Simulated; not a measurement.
## Lattice constant a of insulating or semiconducting compounds of the cubic perovskite structure type: LDA against PBE

unnamed code (plane waves, PAW); cells keep the symmetry of their structure type. The program is a plane-wave DFT code; potentials: the later of its two PAW sets. Static lattice, each level relaxed to under 0.1 GPa.

Here x stands for PBE a and y for LDA less PBE.

```
solid    PBE a (Å)  LDA less PBE (Å)
-------  ---------  ----------------
KMgF3        4.054                 ?
KZnF3        4.128            -0.154
BaHfO3       4.206            -0.085
BaZrO3       4.227            -0.080
CsPbCl3      5.733            -0.217
CsPbBr3      5.999            -0.235
```

Task: Fit y against x with a straight line, and predict the withheld value at x = 4.054.

Result: With u = x - 4.9, the rows have u = -0.7720, -0.6940, -0.6730, 0.8330, 1.0990. Means: u -0.041400, y -0.1542. About the means, the sum of products is -0.23923 and the sum of squares of u is 3.4237; the slope is their ratio. Least squares gives y = -0.1571 - 0.06987·u. Residuals (row less fit): -0.0508, 0.0236, 0.0301, -0.0017, -0.0011; standard error 0.0367 (degrees of freedom: 3). The slope is -0.0699 with a standard error of 0.020. At the withheld row, u = -0.8460, so y = -0.1571 - 0.06987 × (-0.8460) = -0.0980 Å. The calculation gives -0.146 Å, 0.0480 Å below the prediction (31.0 % of the range of y in the table). The row lies outside the fitted rows, so this is an extrapolation. From the scatter of the fitted rows alone, a prediction at this place has a standard error of 0.0433 Å, so the miss is 1.1 times that.

CsPbCl3 is here the ideal cubic form; the compound distorts at low or room temperature. CsPbBr3 is here the ideal cubic form; the compound distorts at low or room temperature. The rows are a random draw from the solids of this series computed here; series whose standard error about the line passes 12 to 30 % of the range of y, or with no trend, aren't shown in this form.
